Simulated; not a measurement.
System: AlSiCP (model structure, started from the AlSiCN type, R3m, No. 160, 4 atoms in the cell). Method: G0W0@PBEsol (plane waves, hard PAW, contour deformation, complete-basis limit).

Settings: largest k mesh 6×6×6 (not extrapolated in the mesh).

Cell (relaxed with PBEsol):

AlCPSi is taken in the trigonal space group R3m, hexagonal axes (No. 160), Pearson symbol hR4. Conventional cell: a = b = 3.434 Å, c = 17.490 Å, α = β = 90.00°, γ = 120.00°. Al on 3a sees 3 C at 2.035 Å and 1 P at 2.487 Å and 3 Si at 3.011 Å. P on 3a sees 3 Si at 2.256 Å and 1 Al at 2.487 Å (tetrahedral). Si on 3a is coordinated by 1 C at 1.806 Å and 3 P at 2.256 Å and 3 Al at 3.011 Å. C on 3a is surrounded by 1 Si at 1.806 Å and 3 Al at 2.035 Å (tetrahedral). (Neighbours: up to the widest gap in distance over summed covalent radii, below 1.35, at either atom; cation-cation and far metal-metal contacts left out.)
(The calculation used a cell of 4 atoms; values per cell refer to that cell.)

What does this level give for the band gap?


- band gap = 1.52 eV (indirect)

Note: the relaxation could raise the start's symmetry but not lower it, so the cell can be a saddle point; the gap holds a correction of +0.23 eV to the complete basis.

The computed numbers hold no vibrational or temperature effects.

Computing time: around 2.4 core-hours (rough).

A model structure was made by putting elements into a prototype or built by hand; it is no filed structure, need not be a known phase, and can be a saddle point held by its symmetry.

The program is a code for electronic structure.
